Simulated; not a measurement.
CsPbBr3: response to strain

Base system: CsPbBr3 in the cubic perovskite structure (space group Pm-3m, No. 221; a = 6.003 Å).

Strains are applied to the cell and any free atomic positions relax.

The values are results of PBE, PAW, 420 eV (no SOC), not measurements.

Notes on the quantities. energy relative to the base: free energy F.

| isotropic strain (%) | energy relative to the base (meV/atom) |
|---|---|
| 0 | 0.0 |
| 0.6 | 0.8 |
| 1.2 | ? |
| 1.8 | 6.8 |
| 2.4 | 11.9 |
| 3 | 18.2 |

Problem. Fit ΔE = Aε² + Bε³ (ε in %) to the rows shown and predict the withheld row.

Solution. Least squares on the printed values gives A = 2.23 and B = -0.068 meV/atom (largest residual 0.0 meV/atom); this predicts 3.1 meV/atom, and the run gives 3.1 meV/atom, in agreement.

Whether these cells are dynamically stable was not tested. Many cubic perovskites are stable only at high temperature; tilts and polar distortions were not tested. This is not the structure that CsPbBr3 has at room temperature and ambient pressure.
